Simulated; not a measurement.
Start from FeS₂ (space group Pnnm, No. 58; a = 4.367 Å, b = 5.333 Å, c = 3.344 Å; non-magnetic).

Structures relaxed with Kohn–Sham DFT with the PBEsol functional, run with PAW and 420 eV plane waves, no spin-orbit coupling.

Base:

Simulated powder pattern, Cu Kα1, λ = 1.54056 Å (kinematic, ideal powder, no thermal factors, no anomalous dispersion; the 14 strongest lines at most, above 2 %, up to 2θ = 90°):

```tsv
2θ (°)	I/Imax (%)	hkl
26.35	71	(110)
33.58	30	(020)
33.73	100	(101)
37.82	49	(111)
39.56	42	(120)
48.33	40	(121)
52.89	83	(211)
54.25	14	(220)
54.86	29	(002)
55.79	18	(130)
58.77	34	(031)
66.52	17	(310)
69.72	14	(122)
85.20	13	(240)
```

One thing is altered: Os takes the place of S on all its sites; the structure is relaxed again.

How do the reflections move or split?


Simulated powder pattern, Cu Kα1, λ = 1.54056 Å (kinematic, ideal powder, no thermal factors, no anomalous dispersion; the 14 strongest lines at most, above 2 %, up to 2θ = 90°):

```json
[
 {"2θ (°)": "22.60", "I/Imax (%)": "19", "hkl": "(002)"},
 {"2θ (°)": "26.64", "I/Imax (%)": "29", "hkl": "(011)"},
 {"2θ (°)": "35.53", "I/Imax (%)": "14", "hkl": "(101)"},
 {"2θ (°)": "41.75", "I/Imax (%)": "100", "hkl": "(110)"},
 {"2θ (°)": "42.25", "I/Imax (%)": "97", "hkl": "(013)"},
 {"2θ (°)": "47.99", "I/Imax (%)": "12", "hkl": "(112)"},
 {"2θ (°)": "48.68", "I/Imax (%)": "64", "hkl": "(103)"},
 {"2θ (°)": "49.30", "I/Imax (%)": "31", "hkl": "(020)"},
 {"2θ (°)": "70.60", "I/Imax (%)": "11", "hkl": "(200)"},
 {"2θ (°)": "71.80", "I/Imax (%)": "41", "hkl": "(123)"},
 {"2θ (°)": "85.85", "I/Imax (%)": "26", "hkl": "(213)"},
 {"2θ (°)": "86.85", "I/Imax (%)": "26", "hkl": "(116)"},
 {"2θ (°)": "87.12", "I/Imax (%)": "13", "hkl": "(130)"},
 {"2θ (°)": "87.46", "I/Imax (%)": "13", "hkl": "(033)"}
]
```

The indices refer to each structure's own conventional cell; one index is shown for lines that coincide. The space group is now Immm (No. 71).

The magnetic state is the one reached from the starting moments; the real material's order can differ, and small cells can't hold many antiferromagnetic ones. No phonon test of stability was made. As relaxed here, FeOs2 is a hypothetical phase, not in the database extracts checked. Starting moments died away, wholly or in part, for S → Os and the base; another magnetic solution may exist. Spin-polarised in the final run: FeOs2; the other runs are not.
